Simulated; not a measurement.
Start from CuAu (space group P4/mmm, No. 123; a = 2.813 Å, c = 3.593 Å; relaxed with 0.1 eV smearing). Axes: x, y, z lie along a, b, c of the conventional cell.

Computed with PBEsol (PAW; 420 eV plane waves; scalar-relativistic without spin-orbit coupling).

Strains are applied to the cell and any free atomic positions relax.

One change was made to it. Results:

```csv
quantity,base,after
shortest interatomic distance,2.680 Å,2.698 Å
energy relative to the base (free energy F),0 meV/atom,+1.8 meV/atom
```

### Question
Name the change that was made.
A. uniaxial strain ε_zz = +2.50 %
B. uniaxial strain ε_zz = +1.50 %
C. uniaxial strain ε_zz = +2.00 %

### Answer
B, uniaxial strain ε_zz = +1.50 %. For comparison, the energy relative to the base in the other runs: uniaxial strain ε_zz = +2.50 % gives +4.9 meV/atom; uniaxial strain ε_zz = +2.00 % gives +3.2 meV/atom.

No phonon test of stability was made. The final runs are not spin-polarised.
